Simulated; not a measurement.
The reference is Li in the bcc (W type) structure (space group Im-3m, No. 229; a = 3.4352 Å; relaxed with 0.1 eV smearing). Axes: x, y, z lie along the cube axes.

All numbers come from DFT with PBE, PAW potentials and a 420 eV plane-wave cutoff, no spin-orbit coupling.

Strains are applied to the cell and any free atomic positions relax; under biaxial strain the out-of-plane vector relaxes too.

One change was made to it. Results:

```csv
quantity,base,after
shortest interatomic distance,2.975 Å,2.944 Å
"pressure (mean of the normal stresses, compression positive)",0.0 GPa,0.3 GPa
energy relative to the base (free energy F),0 meV/atom,+0.7 meV/atom
```

Q: What was done to the base?
(A) biaxial strain −2.50 %, plane normal [111], relaxed out of plane
(B) biaxial strain −1.25 %, plane normal [111], relaxed out of plane
(C) biaxial strain −0.42 %, plane normal [111], relaxed out of plane
(D) biaxial strain −0.83 %, plane normal [111], relaxed out of plane

A: B, biaxial strain −1.25 %, plane normal [111], relaxed out of plane. For comparison, the shortest interatomic distance in the other runs: biaxial strain −2.50 %, plane normal [111], relaxed out of plane gives 2.914 Å; biaxial strain −0.42 %, plane normal [111], relaxed out of plane gives 2.965 Å; biaxial strain −0.83 %, plane normal [111], relaxed out of plane gives 2.954 Å.

Stability against distortions was not tested.
